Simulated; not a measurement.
Base system: Li in the bcc (W type) structure (space group Im-3m, No. 229; a = 3.434 Å; relaxed with 0.1 eV smearing). Axes: x, y, z lie along the cube axes.

Level of theory: PBEsol (PAW; 420 eV plane waves; spin-orbit coupling left out).

Before the change:

| Property | Value |
|---|---|
| Shortest interatomic distance | 2.974 Å |

It is then changed as follows: uniaxial strain ε_zz = +1.00 %, all other strain components held at zero, atoms relaxed at fixed cell.

Predict the new stress.

The stress (xx, yy, zz, yz, xz, xy; compression positive) amounts to (-0.12, -0.12, -0.14, 0.00, 0.00, 0.00) GPa.

No phonon test of stability was made.
